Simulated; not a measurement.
**Spinel HgCr2O4**

Calculation: r²SCAN0 (plane waves, PAW).

Run with plane-wave cutoff 520 eV, 6×6×6 k mesh, Fermi–Dirac smearing 0.01 eV, spin-polarised with parallel moments, scalar-relativistic PAW data made under PBE.

Cell (measured lattice):

```
Cr2HgO4
1.0
    0.00000     4.32900     4.32900
    4.32900     0.00000     4.32900
    4.32900     4.32900     0.00000
Cr Hg O
4 2 8
Direct
  0.62500   0.12500   0.62500
  0.12500   0.62500   0.62500
  0.62500   0.62500   0.12500
  0.62500   0.62500   0.62500
  0.00000   0.00000   0.00000
  0.25000   0.25000   0.25000
  0.39649   0.81052   0.39649
  0.43948   0.85351   0.85351
  0.39649   0.39649   0.81052
  0.85351   0.43948   0.85351
  0.39649   0.39649   0.39649
  0.85351   0.85351   0.85351
  0.81052   0.39649   0.39649
  0.85351   0.85351   0.43948
```
Starting moments (μB, in the order of the record's atoms Cr Cr Cr Cr Hg Hg O O O O O O O O): 3.0 3.0 3.0 3.0 0.0 0.0 0.0 0.0 0.0 0.0 0.0 0.0 0.0 0.0.

```
Quantity                                                           Value
-------------------------------------------  ---------------------------
band gap                                     3.61 eV (on the SCF k mesh)
smallest direct gap on the k points sampled                      4.06 eV
```

Note: the magnetic order was assumed, not searched for or taken from measurement; cell and atoms aren't relaxed at this level (largest force component 0.26 eV/Å, pressure -1.1 GPa).

Spin–orbit coupling is not included.

The result took roughly 27 core-minutes.
